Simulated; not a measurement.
Hexagonal 2H (lonsdaleite-type) Si, not the usual diamond phase, under load (space group P6_3/mmc), PBEsol with spin-orbit coupling, rigid bands. Condition of this run: uniaxial stress zz = -2 GPa (compression positive) (the target of the relaxation). Band gap 0.33 eV, N_c = 2.82e19 cm⁻³ and N_v = 8.12e18 cm⁻³ at 300 K, conductivity masses along y (a = (3.82, 0.00, 0.00) Å; b = (-1.91, 3.31, 0.00) Å; c = (0.00, 0.00, 6.39) Å) of 0.200 mₑ (electrons) and 0.394 mₑ (holes). Take k_BT = 0.02585 eV.

Task: What built-in voltage has an abrupt junction with N_A = 1e17 and N_D = 1e18 cm⁻³, all dopants ionised?

Result: V_bi = E_g/e − (k_BT/e) ln(N_c N_v/(N_A N_D)) = 0.33 − 0.02585 × 7.74 = 0.13 V, for the computed gap.

Task: Find the intrinsic carrier density and the intrinsic Fermi level.

Result: n_i = √(N_c N_v) exp(−E_g/2k_BT) = 1.51e19 × exp(−6.38) = 2.6e16 cm⁻³. The level lies (k_BT/2) ln(N_v/N_c) = -16 meV from mid-gap (positive towards the conduction band). Each 0.1 eV added to the gap lowers n_i by a factor of 6.9.

Task: What thermal injection velocity √(2k_BT/πm) limits a ballistic channel along the direction named?

Result: 1.20e7 cm/s for electrons and 8.57e6 cm/s for holes, a ratio of √(m_h/m_e) = 1.40, for dilute carriers.

Rigid bands with the computed gap, which PBEsol tends to put too low, so that n_i comes out too high and V_bi too low; masses take one relaxation time for all states.
